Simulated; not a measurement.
Step 3 of the relaxation of Nb interstitial started as a split pair with Nb in bcc Nb, charge 0: positions (Å) and forces (eV/Å). All values below come from PBE, PAW (plane waves to 420 eV). 4×4×4 shifted k-points, no spin polarisation. The relaxation began from host sites. No random moves were made, so the site's symmetry is held. Other starts of this defect can end lower.

```
55
Lattice="9.9327 0.0000 0.0000 0.0000 9.9327 0.0000 0.0000 0.0000 9.9327" Properties=species:S:1:pos:R:3:forces:R:3 pbc="T T T"
Nb     1.7439     1.7439     1.9022    1.1955    1.1955    2.6322
Nb     0.0000     0.0000     3.3033    0.0000    0.0000   -0.2324
Nb     1.6555     1.6555     4.9663   -0.0416   -0.0416    0.0000
Nb     0.0000     0.0000     6.6294    0.0000    0.0000    0.2324
Nb     1.7439     1.7439     8.0305    1.1955    1.1955   -2.6322
Nb    -0.0052     3.3881     0.0000   -0.1930    0.9584    0.0000
Nb     1.6728     4.9753     1.6695    0.0243    0.0067   -0.0213
Nb    -0.0287     3.3387     3.3323   -0.1671    0.0977    0.1402
Nb     1.6507     4.9696     4.9663   -0.0717    0.0736    0.0000
Nb    -0.0287     3.3387     6.6004   -0.1671    0.0977   -0.1402
Nb     1.6728     4.9753     8.2632    0.0243    0.0067    0.0213
Nb     0.0052     6.5446     0.0000    0.1930   -0.9584    0.0000
Nb     1.6553     8.2774     1.6486    0.0458   -0.0458   -0.0406
Nb     0.0287     6.5940     3.3323    0.1671   -0.0977    0.1402
Nb     1.6472     8.2855     4.9663   -0.0364    0.0364    0.0000
Nb     0.0287     6.5940     6.6004    0.1671   -0.0977   -0.1402
Nb     1.6553     8.2774     8.2841    0.0458   -0.0458    0.0406
Nb     3.3881    -0.0052     0.0000    0.9584   -0.1930    0.0000
Nb     4.9753     1.6728     1.6695    0.0067    0.0243   -0.0213
Nb     3.3387    -0.0287     3.3323    0.0977   -0.1671    0.1402
Nb     4.9696     1.6507     4.9663    0.0736   -0.0717    0.0000
Nb     3.3387    -0.0287     6.6004    0.0977   -0.1671   -0.1402
Nb     4.9753     1.6728     8.2632    0.0067    0.0243    0.0213
Nb     3.3048     3.3048     0.0000    0.0633    0.0633    0.0000
Nb     4.9663     4.9663     1.6531    0.0000    0.0000   -0.0602
Nb     3.3374     3.3374     3.3332    0.1222    0.1222    0.0694
Nb     4.9663     4.9663     4.9663    0.0000    0.0000    0.0000
Nb     3.3374     3.3374     6.5995    0.1222    0.1222   -0.0694
Nb     4.9663     4.9663     8.2796    0.0000    0.0000    0.0602
Nb     3.3108     6.6219     0.0000   -0.0992    0.0992    0.0000
Nb     4.9574     8.2598     1.6695   -0.0067   -0.0243   -0.0213
Nb     3.3099     6.6228     3.3170   -0.0315    0.0315   -0.0226
Nb     4.9631     8.2820     4.9663   -0.0736    0.0717    0.0000
Nb     3.3099     6.6228     6.6157   -0.0315    0.0315    0.0226
Nb     4.9574     8.2598     8.2632   -0.0067   -0.0243    0.0213
Nb     6.5446     0.0052     0.0000   -0.9584    0.1930    0.0000
Nb     8.2774     1.6553     1.6486   -0.0458    0.0458   -0.0406
Nb     6.5940     0.0287     3.3323   -0.0977    0.1671    0.1402
Nb     8.2855     1.6472     4.9663    0.0364   -0.0364    0.0000
Nb     6.5940     0.0287     6.6004   -0.0977    0.1671   -0.1402
Nb     8.2774     1.6553     8.2841   -0.0458    0.0458    0.0406
Nb     6.6219     3.3108     0.0000    0.0992   -0.0992    0.0000
Nb     8.2598     4.9574     1.6695   -0.0243   -0.0067   -0.0213
Nb     6.6228     3.3099     3.3170    0.0315   -0.0315   -0.0226
Nb     8.2820     4.9631     4.9663    0.0717   -0.0736    0.0000
Nb     6.6228     3.3099     6.6157    0.0315   -0.0315    0.0226
Nb     8.2598     4.9574     8.2632   -0.0243   -0.0067    0.0213
Nb     6.6279     6.6279     0.0000   -0.0633   -0.0633    0.0000
Nb     8.1888     8.1888     1.9022   -1.1955   -1.1955    2.6322
Nb     6.5953     6.5953     3.3332   -0.1222   -0.1222    0.0694
Nb     8.2772     8.2772     4.9663    0.0416    0.0416    0.0000
Nb     6.5953     6.5953     6.5995   -0.1222   -0.1222   -0.0694
Nb     8.1888     8.1888     8.0305   -1.1955   -1.1955   -2.6322
Nb    -0.9084    -0.9084     0.0000    2.4244    2.4244    0.0000
Nb     0.9084     0.9084     0.0000   -2.4244   -2.4244    0.0000
```

The cell's energy here lies 1.62 eV above the relaxed end, reached after 7 steps.
